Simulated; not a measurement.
Periodic model of C(100)-2x1:H, 6 layers (cell 10.1 x 7.5 Å; k mesh 1x2x1). Geometries come from PBE-D3(BJ) (plane waves to 420 eV, PAW). The slab states were run without spin polarisation. Saddle heights at 0 K without zero-point terms (NEB or saddle search) between ends relaxed from single starting guesses; cell and mesh not converged. The program's default check of the saddle order raised no doubt, which doesn't prove first order.

Step: the surface fragment of AlH3 exchanges a second ligand with a neighbouring C-H group, starting from the surface left by an earlier step (AlH3 exchanges a ligand with a surface C-H group and H2 forms), after H2 has left.

The other functionals are single points on the PBE-D3(BJ) start, top and end, without a dispersion term unless named (r2SCAN at 500 eV).

| functional | barrier (eV) | reaction energy (eV) |
|---|---|---|
| PBE-D3(BJ) | 2.42 | 2.01 |
| PBE | 2.39 | 1.95 |
| RPBE | 2.45 | 1.89 |
| PBEsol | 2.27 | 1.98 |
| LDA | 2.23 | 2.06 |
| r2SCAN | ___ | ___ |
| PBE-D3(BJ), denser k mesh | 2.42 | 2.01 |
| PBE, unshifted mesh | 2.39 | 1.95 |
| HSE06, unshifted mesh | ___ | 2.12 |

Question: Fill in the missing entries.

Answer: 
- r2SCAN, barrier (eV): 2.50
- r2SCAN, reaction energy (eV): 2.03
- HSE06, unshifted mesh, barrier (eV): 2.61

Here AlH3 is the monomer.
